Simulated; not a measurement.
The parent structure is CsI in the CsCl type structure (space group Pm-3m, No. 221).

```
CELL_PARAMETERS angstrom
      4.66692     0.00000     0.00000
      0.00000     4.66692     0.00000
      0.00000     0.00000     4.66692
ATOMIC_POSITIONS crystal
  Cs 0.00000 0.00000 0.00000
  I  0.50000 0.50000 0.50000
```

Cartesian axes are those of the cell as printed.

All numbers come from plane-wave PAW DFT at the PBE level (unnamed code 420 eV), no spin-orbit coupling.

For the base:

| Item | Value |
|---|---|
| Electron mass | 0.29 mₑ (at Γ) |
| Valley order | Γ 3.69 eV; M along ⟨110⟩ 4.26 eV |

One thing is altered: compressive biaxial strain of 1.76 % in the plane normal to [001], as in epitaxy on a mismatched substrate; the out-of-plane cell vector and the atoms relax.

**Question.** What happens to the electron mass?

**Answer.** The electron mass becomes 0.27 mₑ out of plane, 0.30 mₑ in plane (at Γ) (base: 0.29 mₑ (at Γ)).

**Question.** How does this affect the ratio −ε⊥/ε∥?

**Answer.** The ratio −ε⊥/ε∥ is 0.43.

**Question.** How does this affect the valley order?

**Answer.** The valley order (the lowest conduction-band minima on the path, energy above the VBM, named in the base's zone) becomes Γ 3.72 eV; M along [011] 4.21 eV; M along [110] 4.26 eV (base: Γ 3.69 eV; M along ⟨110⟩ 4.26 eV).

Spin-orbit coupling, missing from the scalar runs, can matter with I. The levels and masses belong to the bands next to the band gap. Effective masses come from finite differences of ±0.01 Å⁻¹. Stability against distortions was not tested.
